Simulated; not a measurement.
Start from Sn in the diamond structure (space group Fd-3m, No. 227; a = 6.656 Å; relaxed with 0.1 eV smearing). Axes: x, y, z lie along the cube axes.

All numbers come from an electronic-structure code, PBE, PAW, cutoff 420 eV, no SOC.

Strains are applied to the cell and any free atomic positions relax; under biaxial strain the out-of-plane vector relaxes too.

One change was made to it. Results:

| quantity | base | after |
|---|---|---|
| pressure (mean of the normal stresses, compression positive) | 0.0 GPa | 0.7 GPa |
| shortest interatomic distance | 2.882 Å | 2.861 Å |
| energy relative to the base (free energy F) | 0 meV/atom | +2.9 meV/atom |

Question: What was done to the base?
A. biaxial strain +1.25 %, plane normal [111], relaxed out of plane
B. biaxial strain −1.25 %, plane normal [111], relaxed out of plane
C. biaxial strain −0.42 %, plane normal [111], relaxed out of plane

Answer: B, biaxial strain −1.25 %, plane normal [111], relaxed out of plane. For comparison, the shortest interatomic distance in the other runs: biaxial strain +1.25 %, plane normal [111], relaxed out of plane gives 2.887 Å; biaxial strain −0.42 %, plane normal [111], relaxed out of plane gives 2.875 Å.

Whether these cells are dynamically stable was not tested.
